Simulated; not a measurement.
Base system: SrCl2 in the fluorite structure (space group Fm-3m, No. 225; a = 6.908 Å). Axes: x, y, z lie along the cube axes.

All numbers come from plane-wave PAW DFT at the PBEsol level (unnamed code 420 eV), without spin-orbit coupling.

Now apply this change: tensor shear ε_xy = +1.71 % (engineering shear γ = 0.0342), atoms relaxed at fixed cell.

**Question.** Predict the stress tensor and what it implies for the stiffness.

**Answer.** Stress of the strained cell less that of the base (GPa, compression positive):
```
   0.01   -0.35    0.00
  -0.35    0.01    0.00
   0.00    0.00    0.04
```

Then −Δσ/γ with γ = 2ε = 0.0342 gives secant stiffness values (nonlinear terms included at this strain): C66 ≈ 10 GPa.

No phonon test of stability was made.
